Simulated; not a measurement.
**WSe2: thickness series**

Base system: WSe₂ in the 2H-MoS2 type structure (space group P6_3/mmc, No. 194; a = 3.279 Å, c = 12.786 Å; layered, stacked along the Cartesian z axis).

Free-standing slabs (3 atom(s) a layer) normal to the stacking axis with 15 Å of vacuum; in-plane cell relaxed.

Calculations: PBE-D3(BJ) (plane waves to 420 eV, PAW, without spin-orbit coupling), earlier PAW set.

| number of layers | band gap (eV) |
|---|---|
| 1 | 1.65 |
| 2 | ? |
| 3 | 1.08 |
| 4 | 1.00 |

Q: Fit E_g(N) = E_bulk + A N^(−s) with E_bulk = 0.87 eV, fitted as a line in log–log form to the rows shown and predict the withheld row.

A: Least squares on the printed values gives A = 0.79 eV, s = 1.27 (largest residual 0.01 eV); this predicts 1.20 eV, and the run gives 1.27 eV, 0.07 higher.

Spin-orbit coupling, missing from the scalar runs, can matter with W. Whether these cells are dynamically stable was not tested.

The program is a code for electronic structure.
